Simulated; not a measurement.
Subject: the strain energy of Si, cell A over cell B. The value is E(A) − E(B), in meV per atom.

A: Si (diamond structure lowered to Imma by strain, not the high-pressure Imma phase), 4 atoms in the cell, strained: lattice held at the given values, k-point mesh 5×7×8 on the run's own vectors.
```yaml
crystal:
  lattice:
    - [5.65000, 0.00000, 0.00000]
    - [0.00000, 3.99515, 0.00000]
    - [0.00000, 0.00000, 3.69144]
  atoms:
    - { symbol: Si, position: [0.00458, 0.00000, 0.00000] }
    - { symbol: Si, position: [0.24542, 0.50000, 0.00000] }
    - { symbol: Si, position: [0.50458, 0.50000, 0.50000] }
    - { symbol: Si, position: [0.74542, 0.00000, 0.50000] }
```

B: Si (diamond, Fd-3m), 2 atoms in the cell, k-point mesh 10×10×10 on the run's own vectors.
```
Si
1.0
    0.00000     2.73499     2.73499
    2.73499     0.00000     2.73499
    2.73499     2.73499     0.00000
Si
2
Direct
  0.75000   0.75000   0.75000
  0.50000   0.50000   0.50000
```

Plane-wave PAW calculations with the program, its default PAW set, cutoff 420 eV, 500 eV for r2SCAN. The structures are at rest with PBE, within the held lattices; other levels are single points on them. HSE06 runs on coarser k-point meshes, mended by the PBE difference between the two meshes. Neutral cells; Fermi-Dirac smearing of at most 0.05 eV in the solids, energies taken to zero width. The lattices are those relaxed with PBE or held as stated, so at other levels the solids can be strained, which adds to the spread. A dispersion term (D3(BJ), or D4 for r2SCAN) was computed beside these levels and is taken off wherever the name lacks it. Static lattices, no vibrational contributions. The state moves with the level: A is free of partly filled levels with HSE06 but metallic or partly filled with PBE. No phonons were computed, so the higher form may be unstable once its symmetry is let go.

**Question.** What value does r2SCAN give?

**Answer.** 46 meV/atom for A less B, so Si (diamond, Fd-3m) (B) lies lower.

**Question.** How does the value move with the functional?

**Answer.** 
```tsv
Method	value (meV/atom)	less r2SCAN
PBE	40	-6
HSE06	46	0
```

The levels span 6 meV/atom, from PBE (40) to r2SCAN (46).
